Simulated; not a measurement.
Band gap of AlN (Fm-3m, No. 225, 2 atoms in the cell; start mp-1330; high-pressure phase) at several levels of theory

No measured value is used here.

```
level (code)                value (eV)  cell (Å³/atom)
---------------------  ---------------  --------------
LDA           4.71 (indirect)            8.07
PBEsol             (withheld)            8.27
r²SCAN             (withheld)            8.23
r²SCAN-D4                5.61            8.16
r²SCAN+rVV10  5.54 (indirect)            8.20
PBE0          6.77 (indirect)            8.27
r²SCAN0       7.34 (indirect)            8.27
G0W0@HSE06    7.11 (indirect)            8.28
G0W0@PBEsol        (withheld)            8.28
```

Fill in the missing entries.


- PBEsol, value (eV): 4.55 (indirect)
- r²SCAN, value (eV): 5.52 (indirect)
- G0W0@PBEsol, value (eV): 6.56 (indirect)

Computed values are for a static lattice.  r²SCAN-D4: the gap is read on the k mesh or supercell of the run alone and can be too large. r²SCAN-D4: the relaxation could not lower the start's symmetry, so the cell can be a saddle point above a distorted one. G0W0@HSE06: GW on a hybrid start was not checked against another program. Values are at the level's own relaxed cell; PBE0 at the PBEsol cell; r²SCAN0 at the PBEsol cell; G0W0@HSE06 at the PBEsol cell; G0W0@PBEsol at the PBEsol cell. Cutoffs and k meshes differ between the levels. The program's density-functional and Hartree–Fock values are scalar-relativistic unless marked +SOC, with PAW data made under PBE.

A start named mp-… is a Materials Project structure, which need not be a measured phase.
